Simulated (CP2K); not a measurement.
## How a calculation on SnP (Fm-3m, 2 atoms in the cell) responds to its settings

```
CELL_PARAMETERS angstrom
      3.93057     0.00000     0.00000
      1.96529     3.40398     0.00000
      1.96529     1.13466     3.20930
ATOMIC_POSITIONS crystal
  Sn 0.50000 0.50000 0.50000
  P  0.00000 0.00000 0.00000
```

Base run A: PBEsol, GPW, DZVP-MOLOPT-SR-GTH basis, GTH-PBE potentials (GTH_POTENTIALS) (CP2K), self-consistent single point.

Its settings: CUTOFF = 400 Ry; REL_CUTOFF = 50 Ry; SMEAR/METHOD = FERMI_DIRAC; ELECTRONIC_TEMPERATURE = 1160.45 K; KPOINTS/SCHEME = MONKHORST-PACK 10 10 10; GAMMA_CENTERED = T; XC_FUNCTIONAL = PBE:PBESOL; Sn/BASIS_SET = DZVP-MOLOPT-SR-GTH; Sn/POTENTIAL = GTH-PBE-q4; P/BASIS_SET = DZVP-MOLOPT-SR-GTH; P/POTENTIAL = GTH-PBE-q5; METHOD = GPW; EPS_DEFAULT = 1e-10; NGRIDS = 4; SCF_GUESS = ATOMIC; EPS_SCF = 1e-06; MAX_SCF = 100; ADDED_MOS = 4; MIXING/METHOD = BROYDEN_MIXING; MIXING/ALPHA = 0.2.

The starting cell comes from a database of computed structures (which also holds hypothetical and non-ambient phases and stackings), without a prior relaxation at this level. Values carry the incompleteness of an atom-centred basis. The potentials were made for another functional than the one used.

ΔF is the free energy per atom less that of run A. 

```csv
run,MIXING/BETA,ΔF (meV/atom),pressure (GPa),iterations
A,1.5 1/bohr,0.00,1.91,14
B,0.1 1/bohr,0.00,1.91,8
C,0.3 1/bohr,0.00,1.91,8
D,0.5 1/bohr,0.00,1.91,10
E,1 1/bohr,0.00,1.91,10
F,3 1/bohr,0.00,1.91,20
```

Runs B, C, D, E, F gave the same state as A (within 1 meV/atom). The fewest iterations to that state were 8 (B, C); the most were 20.
